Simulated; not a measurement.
Start of a relaxation of bcc Mo (1 1 0) on Si0.875Ge0.125, ordered (0 0 1), B on 4 of 4 substrate sites at each interface (film strained to the substrate, started from cuts of the bulks and a machine-learned relaxation; slabs B8Ge2Si26 and Mo45, which can lie off the formulas), prepared with a machine-learned potential:

```yaml
crystal:
  lattice:
    - [7.77866, 0.00000, 0.00520]
    - [0.00000, 7.77866, 0.04155]
    - [0.01633, 2.07722, 22.21728]
  atoms:
    - { symbol: B, position: [0.44626, 0.49042, 0.05029] }
    - { symbol: B, position: [0.04776, 0.98074, 0.04716] }
    - { symbol: B, position: [0.45302, 0.00412, 0.05191] }
    - { symbol: B, position: [0.05402, 0.55094, 0.04543] }
    - { symbol: Ge, position: [0.50881, 0.43183, 0.26962] }
    - { symbol: Ge, position: [0.99560, 0.93137, 0.27071] }
    - { symbol: Si, position: [0.51270, 0.93665, 0.27021] }
    - { symbol: Si, position: [0.99445, 0.43492, 0.26949] }
    - { symbol: Si, position: [0.46385, 0.23690, 0.09212] }
    - { symbol: Si, position: [0.01004, 0.74877, 0.09738] }
    - { symbol: Si, position: [0.54824, 0.73986, 0.07950] }
    - { symbol: Si, position: [0.02481, 0.25415, 0.07047] }
    - { symbol: Si, position: [0.75471, 0.22856, 0.13365] }
    - { symbol: Si, position: [0.28010, 0.72157, 0.14826] }
    - { symbol: Si, position: [0.22363, 0.21859, 0.15387] }
    - { symbol: Si, position: [0.75869, 0.72046, 0.15261] }
    - { symbol: Si, position: [0.75141, 0.96821, 0.20398] }
    - { symbol: Si, position: [0.24794, 0.45665, 0.20982] }
    - { symbol: Si, position: [0.25859, 0.94934, 0.21061] }
    - { symbol: Si, position: [0.75614, 0.44436, 0.20426] }
    - { symbol: B, position: [0.46152, 0.32843, 0.49624] }
    - { symbol: B, position: [0.02024, 0.84188, 0.48506] }
    - { symbol: B, position: [0.47363, 0.88822, 0.48666] }
    - { symbol: B, position: [0.04027, 0.38728, 0.49525] }
    - { symbol: Si, position: [0.51304, 0.16253, 0.33317] }
    - { symbol: Si, position: [0.99098, 0.65726, 0.33446] }
    - { symbol: Si, position: [0.52064, 0.66860, 0.33243] }
    - { symbol: Si, position: [0.98819, 0.17119, 0.33168] }
    - { symbol: Si, position: [0.75356, 0.14701, 0.40148] }
    - { symbol: Si, position: [0.25790, 0.64560, 0.38414] }
    - { symbol: Si, position: [0.24819, 0.15341, 0.38362] }
    - { symbol: Si, position: [0.75404, 0.63296, 0.40554] }
    - { symbol: Si, position: [0.74707, 0.87634, 0.46509] }
    - { symbol: Si, position: [0.25292, 0.38170, 0.44404] }
    - { symbol: Si, position: [0.24774, 0.88565, 0.43949] }
    - { symbol: Si, position: [0.74493, 0.36413, 0.47216] }
    - { symbol: Mo, position: [0.90915, 0.94457, 0.56534] }
    - { symbol: Mo, position: [0.58443, 0.08065, 0.54295] }
    - { symbol: Mo, position: [0.90655, 0.61075, 0.53660] }
    - { symbol: Mo, position: [0.58812, 0.73203, 0.56461] }
    - { symbol: Mo, position: [0.90937, 0.26946, 0.57375] }
    - { symbol: Mo, position: [0.24676, 0.83569, 0.55246] }
    - { symbol: Mo, position: [0.58902, 0.40402, 0.57501] }
    - { symbol: Mo, position: [0.25377, 0.49954, 0.55247] }
    - { symbol: Mo, position: [0.24408, 0.17777, 0.54955] }
    - { symbol: Mo, position: [0.73949, 0.13428, 0.66881] }
    - { symbol: Mo, position: [0.41100, 0.25043, 0.66323] }
    - { symbol: Mo, position: [0.74686, 0.80904, 0.66508] }
    - { symbol: Mo, position: [0.41322, 0.92563, 0.65983] }
    - { symbol: Mo, position: [0.75991, 0.48156, 0.66810] }
    - { symbol: Mo, position: [0.09081, 0.02177, 0.66423] }
    - { symbol: Mo, position: [0.40667, 0.59240, 0.66514] }
    - { symbol: Mo, position: [0.08063, 0.69003, 0.65916] }
    - { symbol: Mo, position: [0.08769, 0.36115, 0.66393] }
    - { symbol: Mo, position: [0.57989, 0.33351, 0.76844] }
    - { symbol: Mo, position: [0.24732, 0.44503, 0.76967] }
    - { symbol: Mo, position: [0.57504, 0.99719, 0.77129] }
    - { symbol: Mo, position: [0.24943, 0.10775, 0.77102] }
    - { symbol: Mo, position: [0.57761, 0.67055, 0.77027] }
    - { symbol: Mo, position: [0.91726, 0.21930, 0.76913] }
    - { symbol: Mo, position: [0.24790, 0.77766, 0.76991] }
    - { symbol: Mo, position: [0.92039, 0.88525, 0.76943] }
    - { symbol: Mo, position: [0.91910, 0.55561, 0.77011] }
    - { symbol: Mo, position: [0.41621, 0.52209, 0.87231] }
    - { symbol: Mo, position: [0.08730, 0.63797, 0.87873] }
    - { symbol: Mo, position: [0.41117, 0.19331, 0.87673] }
    - { symbol: Mo, position: [0.08192, 0.30684, 0.87548] }
    - { symbol: Mo, position: [0.39973, 0.85371, 0.88349] }
    - { symbol: Mo, position: [0.74367, 0.40879, 0.87153] }
    - { symbol: Mo, position: [0.08197, 0.97251, 0.87522] }
    - { symbol: Mo, position: [0.74468, 0.07709, 0.87215] }
    - { symbol: Mo, position: [0.75506, 0.74626, 0.87193] }
    - { symbol: Mo, position: [0.27074, 0.75312, 0.02546] }
    - { symbol: Mo, position: [0.94397, 0.79579, 0.98278] }
    - { symbol: Mo, position: [0.23482, 0.42465, 0.98484] }
    - { symbol: Mo, position: [0.88325, 0.46530, 0.97590] }
    - { symbol: Mo, position: [0.24436, 0.08595, 0.98401] }
    - { symbol: Mo, position: [0.58332, 0.61247, 0.97244] }
    - { symbol: Mo, position: [0.90192, 0.14396, 0.97409] }
    - { symbol: Mo, position: [0.56240, 0.26801, 0.98620] }
    - { symbol: Mo, position: [0.59639, 0.93424, 0.97419] }
```

These are PBE (plane waves to 420 eV, PAW) values and carry that method's errors. No spin–orbit coupling; the runs are not spin-polarised. Its k-point mesh 4×4×1, Fermi–Dirac width 0.05 eV.

Held fixed: cell quantities a, b, gamma; free forces relaxed under 0.04 eV/Å.

Task: What does it relax into, and how much energy is released?

Result: The energy falls by 2.891 eV, and the end has space group P1.

```yaml
crystal:
  lattice:
    - [7.77853, -0.00032, 0.04426]
    - [-0.00014, 7.77829, 0.08588]
    - [0.12770, 2.20303, 22.34787]
  atoms:
    - { symbol: B, position: [0.42997, 0.45402, 0.03969] }
    - { symbol: B, position: [0.04115, 0.97833, 0.04360] }
    - { symbol: B, position: [0.45913, 0.02104, 0.04508] }
    - { symbol: B, position: [0.06795, 0.58905, 0.02768] }
    - { symbol: Ge, position: [0.51035, 0.42695, 0.26975] }
    - { symbol: Ge, position: [0.00343, 0.92855, 0.27189] }
    - { symbol: Si, position: [0.51351, 0.93729, 0.26933] }
    - { symbol: Si, position: [0.99748, 0.43531, 0.27071] }
    - { symbol: Si, position: [0.50143, 0.22681, 0.09223] }
    - { symbol: Si, position: [0.00831, 0.75166, 0.09279] }
    - { symbol: Si, position: [0.59336, 0.78615, 0.06897] }
    - { symbol: Si, position: [0.02020, 0.22221, 0.07349] }
    - { symbol: Si, position: [0.77120, 0.22381, 0.14089] }
    - { symbol: Si, position: [0.28011, 0.71974, 0.14800] }
    - { symbol: Si, position: [0.24468, 0.22157, 0.14802] }
    - { symbol: Si, position: [0.76140, 0.72146, 0.15342] }
    - { symbol: Si, position: [0.76058, 0.96376, 0.20708] }
    - { symbol: Si, position: [0.25006, 0.45228, 0.20912] }
    - { symbol: Si, position: [0.26207, 0.95164, 0.20891] }
    - { symbol: Si, position: [0.76095, 0.44378, 0.20586] }
    - { symbol: B, position: [0.45635, 0.32260, 0.49766] }
    - { symbol: B, position: [0.03978, 0.82706, 0.49614] }
    - { symbol: B, position: [0.46104, 0.89827, 0.49624] }
    - { symbol: B, position: [0.06190, 0.39993, 0.49975] }
    - { symbol: Si, position: [0.50804, 0.15701, 0.33409] }
    - { symbol: Si, position: [0.99859, 0.65682, 0.33496] }
    - { symbol: Si, position: [0.52441, 0.66782, 0.32986] }
    - { symbol: Si, position: [0.98637, 0.16748, 0.33215] }
    - { symbol: Si, position: [0.74530, 0.13807, 0.40201] }
    - { symbol: Si, position: [0.26595, 0.64850, 0.38396] }
    - { symbol: Si, position: [0.24184, 0.14717, 0.38504] }
    - { symbol: Si, position: [0.75505, 0.63777, 0.40191] }
    - { symbol: Si, position: [0.75459, 0.86709, 0.46932] }
    - { symbol: Si, position: [0.25866, 0.37990, 0.44325] }
    - { symbol: Si, position: [0.25216, 0.87864, 0.44375] }
    - { symbol: Si, position: [0.73506, 0.36665, 0.46737] }
    - { symbol: Mo, position: [0.90669, 0.95307, 0.56794] }
    - { symbol: Mo, position: [0.57820, 0.06691, 0.56273] }
    - { symbol: Mo, position: [0.92054, 0.61659, 0.56200] }
    - { symbol: Mo, position: [0.59210, 0.72971, 0.56773] }
    - { symbol: Mo, position: [0.90797, 0.27959, 0.56806] }
    - { symbol: Mo, position: [0.24845, 0.84331, 0.56227] }
    - { symbol: Mo, position: [0.58822, 0.40220, 0.57087] }
    - { symbol: Mo, position: [0.25368, 0.50733, 0.56295] }
    - { symbol: Mo, position: [0.24775, 0.18008, 0.56144] }
    - { symbol: Mo, position: [0.74330, 0.14247, 0.66939] }
    - { symbol: Mo, position: [0.41100, 0.25318, 0.66653] }
    - { symbol: Mo, position: [0.74599, 0.80918, 0.66763] }
    - { symbol: Mo, position: [0.41272, 0.92172, 0.66513] }
    - { symbol: Mo, position: [0.74824, 0.47481, 0.66964] }
    - { symbol: Mo, position: [0.08132, 0.03214, 0.66590] }
    - { symbol: Mo, position: [0.40976, 0.58893, 0.66653] }
    - { symbol: Mo, position: [0.07863, 0.69915, 0.66494] }
    - { symbol: Mo, position: [0.08103, 0.36651, 0.66594] }
    - { symbol: Mo, position: [0.57371, 0.33516, 0.77012] }
    - { symbol: Mo, position: [0.24159, 0.44576, 0.76864] }
    - { symbol: Mo, position: [0.57389, 0.00015, 0.76923] }
    - { symbol: Mo, position: [0.24244, 0.11132, 0.76821] }
    - { symbol: Mo, position: [0.57415, 0.66798, 0.76913] }
    - { symbol: Mo, position: [0.91123, 0.21928, 0.76974] }
    - { symbol: Mo, position: [0.24201, 0.77805, 0.76963] }
    - { symbol: Mo, position: [0.91093, 0.88755, 0.76945] }
    - { symbol: Mo, position: [0.91096, 0.55421, 0.76904] }
    - { symbol: Mo, position: [0.40309, 0.52462, 0.87255] }
    - { symbol: Mo, position: [0.07003, 0.63333, 0.87251] }
    - { symbol: Mo, position: [0.40327, 0.19154, 0.87186] }
    - { symbol: Mo, position: [0.07027, 0.30147, 0.87235] }
    - { symbol: Mo, position: [0.40113, 0.85659, 0.87224] }
    - { symbol: Mo, position: [0.73459, 0.41245, 0.87034] }
    - { symbol: Mo, position: [0.07516, 0.96477, 0.87334] }
    - { symbol: Mo, position: [0.74087, 0.07897, 0.86964] }
    - { symbol: Mo, position: [0.74274, 0.74349, 0.86993] }
    - { symbol: Mo, position: [0.29505, 0.73878, 0.03462] }
    - { symbol: Mo, position: [0.91987, 0.81712, 0.97753] }
    - { symbol: Mo, position: [0.22370, 0.40938, 0.97760] }
    - { symbol: Mo, position: [0.88309, 0.47556, 0.97283] }
    - { symbol: Mo, position: [0.24632, 0.05394, 0.97232] }
    - { symbol: Mo, position: [0.57475, 0.60884, 0.97088] }
    - { symbol: Mo, position: [0.90329, 0.15367, 0.97072] }
    - { symbol: Mo, position: [0.55549, 0.26826, 0.97787] }
    - { symbol: Mo, position: [0.58839, 0.93996, 0.96493] }
```
